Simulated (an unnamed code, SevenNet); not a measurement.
For TaSi2 (P6₄22, No. 181), the machine-learned potential SevenNet-l3i5 (trained on PBE and PBE+U data) gives:

- lattice constant a = 4.810 Å
- lattice parameter c = 6.596 Å

Problem. What does r²SCAN+rVV10 (plane waves, PAW; the unnamed code) give for the same quantities?

Solution. 
- lattice constant a: 4.771 Å (decreases by 0.8 %)
- lattice parameter c: 6.550 Å (falls by 0.7 %)

Changes are worked out from the printed values.

Unless a cell is named, each level is at its own relaxed cell (SevenNet-l3i5 14.69, r²SCAN+rVV10 14.35 Å³/atom).

Levels without +SOC leave out spin–orbit coupling, which shifts energies and cells of such heavy elements.

The unnamed code's density-functional and Hartree–Fock values are scalar-relativistic unless marked +SOC, with PAW data made under PBE.
